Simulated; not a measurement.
**Response to strain in LiOsO3**

The reference is LiOsO3 (space group R3c, No. 161; a cell from a computed database, its experimental status unchecked).

```yaml
crystal:
  lattice:
    - [2.51482, 1.45193, 4.40634]
    - [-2.51482, 1.45193, 4.40634]
    - [0.00000, -2.90386, 4.40634]
  atoms:
    - { symbol: Li, position: [0.71501, 0.71501, 0.71501] }
    - { symbol: Li, position: [0.21501, 0.21501, 0.21501] }
    - { symbol: Os, position: [0.50002, 0.50002, 0.50002] }
    - { symbol: Os, position: [0.00002, 0.00002, 0.00002] }
    - { symbol: O, position: [0.38073, 0.12075, 0.75566] }
    - { symbol: O, position: [0.75566, 0.38073, 0.12075] }
    - { symbol: O, position: [0.12075, 0.75566, 0.38073] }
    - { symbol: O, position: [0.25566, 0.62075, 0.88073] }
    - { symbol: O, position: [0.88073, 0.25566, 0.62075] }
    - { symbol: O, position: [0.62075, 0.88073, 0.25566] }
```

Cartesian axes are those of the cell as printed.

Strains are applied to the cell and any free atomic positions relax.

Computed with Kohn–Sham DFT with the PBEsol functional, run with PAW and 420 eV plane waves, spin-orbit coupling left out.

Candidates:
(a) isotropic strain −1.29 %
(b) uniaxial strain ε_xx = +3.35 %
(c) isotropic strain −1.41 %
(d) tensor shear ε_yz = −2.39 %

For the base:

| Property | Result |
|---|---|
| Pressure | 0.0 GPa |

Notes on the quantities. pressure: mean of the normal stresses.

Q: Order them by pressure, highest first.

A: (c) isotropic strain −1.41 % (7.9 GPa), (a) isotropic strain −1.29 % (7.2 GPa), (d) tensor shear ε_yz = −2.39 % (0.1 GPa), (b) uniaxial strain ε_xx = +3.35 % (-5.2 GPa)

Relaxations started from symmetric cells, and stability against distortions was not tested. Starting moments died away, wholly or in part, for the base; another magnetic solution may exist. No Hubbard U is applied, and correlation can decide whether such a compound is a metal. All final runs are without spin polarisation.
